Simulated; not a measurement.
# B_Si+P_Si in silicon

Calculation: PBE, PAW (plane waves to 420 eV). Cell and caveats: 64-site cell; 2×2×2 shifted k-points; start: the Si site; Si 2.37 Å away; not converged in cell size; relaxed from one start, so a lower configuration may exist.

Neighbours after relaxation, in Å: of the B atom: P 2.09, Si 2.12, Si 2.12, Si 2.12; of the P atom: B 2.09, Si 2.38, Si 2.38, Si 2.38, Si 3.46, Si 3.46, Si 3.46.

| charge | moment (μB) | point group | largest move off a lattice site (Å) |
|---|---|---|---|
| 0 | not spin-polarised | C3v | 0.27 |

Point groups are those of the whole cell at tolerances of 0.03 and 0.1 Å ("near" where only the looser one holds); none is given for unsettled states.

All states together cost around 6 core-minutes (rough).
